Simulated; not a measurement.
# Effective masses and thermopower of MgSe under load (space group P6_3mc)

Data:

```
CELL_PARAMETERS angstrom
      4.16423     0.00000     0.00000
     -2.08211     3.60633     0.00000
      0.00000     0.00000     6.87319
ATOMIC_POSITIONS crystal
  Mg 0.66667 0.33333 0.50046
  Mg 0.33333 0.66667 0.00046
  Se 0.66667 0.33333 0.87454
  Se 0.33333 0.66667 0.37454
```

The numbers are results of PBEsol with spin-orbit coupling, rigid bands (plane waves, PAW), not measurements. Condition of this run: biaxial stress xx = yy = 1 GPa (compression positive) (the target of the relaxation). Geometry: cell and atoms relaxed with PBEsol, then loaded as said.

```json
{
  "band_gap": "2.48 eV",
  "electron conductivity mass (300 K, dilute)": "0.20 (x), 0.20 (y), 0.185 (z) mₑ",
  "hole conductivity mass (300 K, dilute)": "1.45 (x), 1.45 (y), 2.2 (z) mₑ",
  "effective density of states N_c (300 K)": "2.2e18 cm⁻³",
  "effective density of states N_v (300 K)": "4.8e19 cm⁻³",
  "density_of_states_mass_electrons": "0.195 mₑ",
  "density_of_states_mass_holes": "1.55 mₑ",
  "Seebeck coefficient, n-type 1e19 cm⁻³, 300 K": "-113 μV/K",
  "Seebeck coefficient, p-type 1e19 cm⁻³, 300 K": "385 μV/K",
  "best p-type power factor at 300 K for τ = 10 fs (best axis; densities from 1e16 to 1e21 cm⁻³ tried, whether or not they can be reached)": "8.5 μW/(cm·K²) at 3e20 cm⁻³"
}
```

Rigid bands; masses and Seebeck coefficients take one relaxation time τ for all states and one kind of carrier; polarons and phonon drag are left out.
